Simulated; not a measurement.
Consider Te (space group P3_121, No. 152; a = 4.5209 Å, c = 5.9543 Å; made of chains). Axes: x lies along a and z along c of the hexagonal cell.

Level of theory: plane-wave PAW DFT at the PBE level (unnamed code 420 eV), no SOC.

For the base:

Pressure: 0.00 GPa

Modification: a pure shear with ε_yz = ε_zy = 0.0237, atoms relaxed at fixed cell.

Question: How does this affect the pressure, energy relative to the base and largest internal atomic displacement?

Answer: The pressure (mean of the normal stresses, compression positive) goes from zero to 0.18 GPa; the energy increases by 7.6 meV/atom; the largest internal atomic displacement comes out as 0.038 Å.

The cells carry an imposed strain or load. Stability against distortions was not tested. No dispersion term is included, though the crystal is made of layers, chains or molecules, so its spacings can come out too wide.
